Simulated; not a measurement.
A periodic cell of GaP (zinc blende) whose third vector is tilted, so that it holds one planar fault; atoms relaxed along the normal.

```xyz
12
Lattice="3.8935 0.0000 0.0000 0.0000 3.8935 0.0000 2.9201 0.0000 16.5186" Properties=species:S:1:pos:R:3 pbc="T T T"
Ga     0.0000     0.0000    15.8964
P      0.0000     1.9467     0.6069
Ga     1.9467     1.9467     2.0645
P      1.9467     0.0000     3.4428
Ga     0.0000     0.0000     4.8197
P      0.0000     1.9467     6.1959
Ga     1.9467     1.9467     7.5728
P      1.9467     0.0000     8.9480
Ga     0.0000     0.0000    10.3250
P      0.0000     1.9467    11.7006
Ga     1.9467     1.9467    13.0789
P      1.9467     0.0000    14.4602
```

k-points: Γ-centred 7×7×2 mesh; occupations: Fermi-Dirac, 0.050 eV; spin polarisation not allowed. No spin-orbit coupling.

Q: By how much is the crystal slipped, and what fault energy does PBE give against the unslipped cell?

A: On the {100} plane the upper crystal moved by 9/12 of 1/2<110>, a shift of (2.92, 0.00) Å; the fault energy is 907 mJ/m² at the held height of the stack.
